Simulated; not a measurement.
## Worked sum: formation energy of InAs (wurtzite, P6₃mc) from the elements

We look at the formation energy of InAs (wurtzite, P6₃mc) from the elements. Reaction: As (R-3m) + In (I4/mmm) → InAs (wurtzite). A negative value means that the right-hand side lies lower. The value is per atom of the solid.

InAs (wurtzite, P6₃mc), 4 atoms in the cell; this is a cell whose start was taken from, or built on, an entry of a structure database, and that this text hasn't matched to a measured one. Conventional cell: a = b = 4.3114 Å, c = 7.0888 Å, α = β = 90.00°, γ = 120.00°.

Method: PAW, neutral cells at 0 K with nuclei at rest, on structures from PBE+D3(BJ). The program runs with its default PAW set. Other levels take these structures. The lattices are those relaxed with PBE+D3(BJ), so at other levels the solids can be strained. The runs are scalar-relativistic, without spin-orbit coupling.

Total energies of the cells in eV, at zero smearing width. They compare only within one column; the weights balance every element.

```json
[
 {"cell": "InAs (wurtzite)", "atoms": "4", "weight": "+1", "r2SCAN+D4": "-20954.78969"},
 {"cell": "As (R-3m)", "atoms": "2", "weight": "−1", "r2SCAN+D4": "-9729.42209"},
 {"cell": "In (I4/mmm)", "atoms": "1", "weight": "−2", "r2SCAN+D4": "-5611.93356"}
]
```

r2SCAN+D4: (-20954.78969) − (-9729.42209) − 2 × (-5611.93356) = -1.500 eV; dividing by 4 atoms gives -0.38 eV/atom.

What follows from the r2SCAN+D4 value: A formula unit of InAs has 2 atoms, so it forms with -0.3751 × 2 = -0.750 eV, or -72.4 kJ/mol at 96.485 kJ/mol per eV.
